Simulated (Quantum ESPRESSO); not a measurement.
The steps of a band-structure calculation for PbSe (Fm-3m, 2 atoms in the cell) with Quantum ESPRESSO.

Level of theory: PBE, spin-orbit coupling, PSlibrary fully relativistic PAW (PBE) pseudopotentials (plane waves; Quantum ESPRESSO 7.5).

Step 1 (scf):

```fortran
&CONTROL
    calculation = 'scf'
    prefix = 'pbse'
    outdir = './work'
    pseudo_dir = './'
    verbosity = 'high'
    tprnfor = .true.
    tstress = .true.
/
&SYSTEM
    ibrav = 2
    celldm(1) = 11.61620696
    nat = 2
    ntyp = 2
    ecutwfc = 55
    ecutrho = 330
    occupations = 'smearing'
    smearing = 'gaussian'
    degauss = 0.000734986
    noncolin = .true.
    lspinorb = .true.
/
&ELECTRONS
    conv_thr = 1e-10
/
ATOMIC_SPECIES
Pb   207.2000  Pb.rel-pbe-dn-kjpaw_psl.1.0.0.UPF
Se    78.9710  Se.rel-pbe-n-kjpaw_psl.1.0.0.UPF
ATOMIC_POSITIONS {crystal}
Pb    0.00000000    0.00000000    0.00000000
Se    0.50000000    0.50000000    0.50000000
K_POINTS {automatic}
5 5 5  1 1 1
```

Step 2 (bands):

```fortran
&CONTROL
    calculation = 'bands'
    prefix = 'pbse'
    outdir = './work'
    pseudo_dir = './'
    verbosity = 'high'
/
&SYSTEM
    ibrav = 2
    celldm(1) = 11.61620696
    nat = 2
    ntyp = 2
    ecutwfc = 55
    ecutrho = 330
    occupations = 'smearing'
    smearing = 'gaussian'
    degauss = 0.000734986
    nbnd = 34
    noncolin = .true.
    lspinorb = .true.
/
&ELECTRONS
    conv_thr = 1e-10
    startingwfc = 'random'
    diago_thr_init = 1.0d-6
    diagonalization = 'cg'
/
ATOMIC_SPECIES
Pb   207.2000  Pb.rel-pbe-dn-kjpaw_psl.1.0.0.UPF
Se    78.9710  Se.rel-pbe-n-kjpaw_psl.1.0.0.UPF
ATOMIC_POSITIONS {crystal}
Pb    0.00000000    0.00000000    0.00000000
Se    0.50000000    0.50000000    0.50000000
K_POINTS {crystal_b}
12
  0.00000000   0.00000000   0.00000000  10  ! G
  0.50000000   0.00000000   0.50000000   5  ! X
  0.50000000   0.25000000   0.75000000   4  ! W
  0.37500000   0.37500000   0.75000000  11  ! K
  0.00000000   0.00000000   0.00000000   9  ! G
  0.50000000   0.50000000   0.50000000   6  ! L
  0.62500000   0.25000000   0.62500000   4  ! U
  0.50000000   0.25000000   0.75000000   7  ! W
  0.50000000   0.50000000   0.50000000   6  ! L
  0.37500000   0.37500000   0.75000000   1  ! K
  0.62500000   0.25000000   0.62500000   4  ! U
  0.50000000   0.00000000   0.50000000   1  ! X
```

Step 3 (bands.x):

```fortran
&BANDS
    prefix = 'pbse'
    outdir = './work'
    filband = 'bands.dat'
    lsym = .false.
/
```

Output of bands (abridged):

```
     file Pb.rel-pbe-dn-kjpaw_psl.1.0.0.UPF: wavefunction(s)  6S 6P 5D 5D renormalized
     file Se.rel-pbe-n-kjpaw_psl.1.0.0.UPF: wavefunction(s)  4S renormalized

     Atomic positions and unit cell read from directory:
     ./work/pbse.save/
     G-vector sticks info
     --------------------
     sticks:   dense  smooth     PW     G-vecs:    dense   smooth      PW
     Sum        1531    1027    301                39597    21595    3479

   [... lines left out ...]
     unit-cell volume          =     391.8619 (a.u.)^3
   [... lines left out ...]
        k(    3) = (  -0.2000000   0.0000000   0.0000000), wk =   0.0147059
   [... 65 lines left out ...]

     Dense  grid:    39597 G-vectors     FFT dimensions: (  48,  48,  48)

     Smooth grid:    21595 G-vectors     FFT dimensions: (  40,  40,  40)

     The potential is recalculated from file :
     ./work/pbse.save/charge-density

     Band Structure Calculation
     CG style diagonalization

     ethr =  1.00E-06,  avg # of iterations = 29.9

     End of band structure calculation

          k = 0.0000 0.0000 0.0000 (  2733 PWs)   bands (ev):

   -10.2234 -10.2234 -10.2234 -10.2234  -7.6590  -7.6590  -7.6587  -7.6587
    -7.6586  -7.6584  -5.5684  -5.5684   1.6960   1.6960   5.6242   5.6242
     6.2899   6.2899   6.2899   6.2899  11.0116  11.0116  13.3725  13.3725
    13.3725  13.3725  14.4862  14.4862  14.4862  14.4863  14.6134  14.6135
    16.3187  16.3187

          k =-0.1000 0.0000 0.0000 (  2717 PWs)   bands (ev):

   -10.2231 -10.2231 -10.2231 -10.2231  -7.6593  -7.6593  -7.6586  -7.6586
    -7.6576  -7.6576  -5.5439  -5.5439   1.6109   1.6109   5.6428   5.6428
     6.2538   6.2538   6.3845   6.3845  10.8700  10.8700  12.9692  12.9692
    13.2805  13.2805  14.2985  14.2985  14.6455  14.6455  14.8068  14.8068
    16.4955  16.4956

   [... 66 blocks of this kind left out ...]
```

Output of bands.x (abridged):

```
     Reading xml data from directory:

     ./work/pbse.save/
     file Pb.rel-pbe-dn-kjpaw_psl.1.0.0.UPF: wavefunction(s)  6S 6P 5D 5D renormalized
     file Se.rel-pbe-n-kjpaw_psl.1.0.0.UPF: wavefunction(s)  4S renormalized

     G-vector sticks info
     --------------------
     sticks:   dense  smooth     PW     G-vecs:    dense   smooth      PW
     Sum        1531    1027    301                39597    21595    3479

     Reading collected, re-writing distributed wavefunctions
     high-symmetry point:  0.0000 0.0000 0.0000   x coordinate   0.0000
     high-symmetry point: -1.0000 0.0000 0.0000   x coordinate   1.0000
     high-symmetry point: -1.0000 0.5000 0.0000   x coordinate   1.5000
     high-symmetry point: -0.7500 0.7500 0.0000   x coordinate   1.8536
     high-symmetry point:  0.0000 0.0000 0.0000   x coordinate   2.9142
     high-symmetry point: -0.5000 0.5000 0.5000   x coordinate   3.7802
     high-symmetry point: -1.0000 0.2500 0.2500   x coordinate   4.3926
     high-symmetry point: -1.0000 0.5000 0.0000   x coordinate   4.7462
     high-symmetry point: -0.5000 0.5000 0.5000   x coordinate   5.4533
     high-symmetry point: -0.7500 0.7500 0.0000   x coordinate   6.0656
     high-symmetry point: -1.0000 0.2500 0.2500   x coordinate   6.0656
     high-symmetry point: -1.0000 0.0000 0.0000   x coordinate   6.4192

     Plottable bands (eV) written to file bands.dat.gnu
     Bands written to file bands.dat

   JOB DONE.
```

The gap along the path is 0.16 eV.

The starting cell comes from a database of computed structures (which also holds hypothetical and non-ambient phases and stackings), without a prior relaxation at this level. Its lattice was rescaled by a random factor within 2.5 % of one.
